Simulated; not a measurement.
For InSe (P-6m2, No. 187; structure not from a measured cell), PBE-D3(BJ) (PAW) gives:

- equilibrium lattice constant a: 4.036 Å
- c axis length: 16.609 Å

**Question.** What does r²SCAN+rVV10 (PAW) give for the same quantities?

**Answer.** 
- lattice constant a: 4.019 Å (shrinks by 0.4 %)
- lattice parameter c: 16.840 Å (rises by 1.4 %)

Changes are worked out from the printed values.

Unless a cell is named, each level is at its own relaxed cell (PBE-D3(BJ) 29.29, r²SCAN+rVV10 29.44 Å³/atom).

Caveats: the relaxation could not lower the start's symmetry, so the cell can be a saddle point above a distorted one (PBE-D3(BJ), r²SCAN+rVV10). The program's density-functional and Hartree–Fock values are scalar-relativistic unless marked +SOC, with PAW data made under PBE.
